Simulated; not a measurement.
# Defect calculation: Mn interstitial in alpha quartz

These are PBE, PAW (plane waves to 420 eV) values and carry that method's errors. The supercell holds 72 host sites (2×2×2 repeats of a cell of 9 atoms), with a 2×2×2 Γ-centred k-point sampling for the final energies. Site at the start: void with 6O2Si nearest. A cell of this size leaves errors of a few tenths of an eV. The semilocal functional narrows the gap, so deep levels can fall outside it. Spin–orbit coupling is left out, and no Hubbard U is applied to the open shells. Each state is the lowest found from its start.

In at least one state atoms left their starting sites on relaxation (a large move, or an atom on the emptied site), so the name describes the start.

The name describes the start; the neighbours show where the atoms ended.

```csv
charge,moment (μB),point group,largest move off a lattice site (Å),neighbours of the last Mn atom of the defect at the end (Å),above the lowest spin state (eV)
+2,5.0,C2,0.36,"O 2.08, O 2.08, O 2.30, O 2.31, O 2.39, O 2.39",0.00
+1,4.0,C2,0.28,"O 2.25, O 2.25, O 2.26, O 2.27",0.00
+1,not spin-polarised,C2,0.32,"O 2.15, O 2.15, O 2.21, O 2.22, O 2.26, O 2.27",2.09
0,5.0,C1,1.14,"O 1.89, O 2.19, O 2.28, Si 2.37, Si 2.92, Si 2.93",0.00
0,5.0,C1,1.14,"O 1.89, O 2.19, O 2.28, Si 2.37, Si 2.92, Si 2.93",0.00
−1,4.0,C1,1.58,"O 1.94, Si 2.28, O 2.31, O 2.47, Si 2.55",0.00
```

Point groups are those of the whole cell at tolerances of 0.03 and 0.1 Å ("near" where only the looser one holds); none is given for unsettled states.

Starting moments that weren't kept: charge 0 began with 1 μB and ended with 5.0; charge 0 began with 3 μB and ended with 5.0; charge −1 began with 2 μB and ended with 4.0.
